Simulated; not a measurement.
The structure below was relaxed with DFT with r2SCAN, PAW potentials and a 500 eV plane-wave cutoff, spin-orbit coupling left out.

```
CELL_PARAMETERS angstrom
      3.28398     0.00000     0.00000
      0.00000     4.65530     0.00000
      0.00000     0.00000     6.59095
ATOMIC_POSITIONS crystal
  N  0.00000 0.00000 0.76121
  N  0.50000 0.50000 0.50000
  N  0.00000 0.00000 0.23879
  N  0.50000 0.50000 0.00000
  Zr 0.00000 0.50000 0.75569
  Y  0.50000 0.00000 0.50000
  Zr 0.00000 0.50000 0.24431
  Zr 0.50000 0.00000 0.00000
```

Find the space group and the Wyckoff positions.

Space group Pmmm (No. 47); a = 3.284 Å, b = 4.655 Å, c = 6.591 Å, α = β = γ = 90.00°

| atom | site | symmetry | x | y | z |
|---|---|---|---|---|---|
| N | 2q | mm2 | 0.0000 | 0.0000 | 0.2388 |
| N | 1h | mmm | 0.5000 | 0.5000 | 0.5000 |
| N | 1f | mmm | 0.5000 | 0.5000 | 0.0000 |
| Zr | 2r | mm2 | 0.0000 | 0.5000 | 0.2443 |
| Y | 1d | mmm | 0.5000 | 0.0000 | 0.5000 |
| Zr | 1b | mmm | 0.5000 | 0.0000 | 0.0000 |

Describe the coordination.

The crystal has 8 atoms in its conventional cell. Cell: a = 3.2840 Å, b = 4.6553 Å, c = 6.5910 Å, α = 90.00°, β = 90.00°, γ = 90.00°. N1 has 4 Zr at 2.274–2.328 Å and 2 Y at 2.379 Å (octahedral). N2 is coordinated by 2 Y at 2.328 Å and 4 Zr at 2.353 Å (octahedral). N3 sees 6 Zr at 2.300–2.328 Å (octahedral). Zr1 is coordinated by 6 N at 2.300–2.353 Å (octahedral). Y is surrounded by 6 N at 2.328–2.379 Å (octahedral). Zr2 is coordinated by 6 N at 2.274–2.328 Å (octahedral). (Neighbours: up to the widest gap in distance over summed covalent radii, below 1.35, at either atom; cation-cation and far metal-metal contacts left out.)

Each cell is one ordered arrangement of few atoms, which overstates ordering effects compared with a random alloy. Stability against distortions was not tested. The final runs are not spin-polarised. An odd electron count without spin: YZr3N4. The cell was made from ZrN by this change: x(Y) = 0.25, 8 atoms, Pmmm.
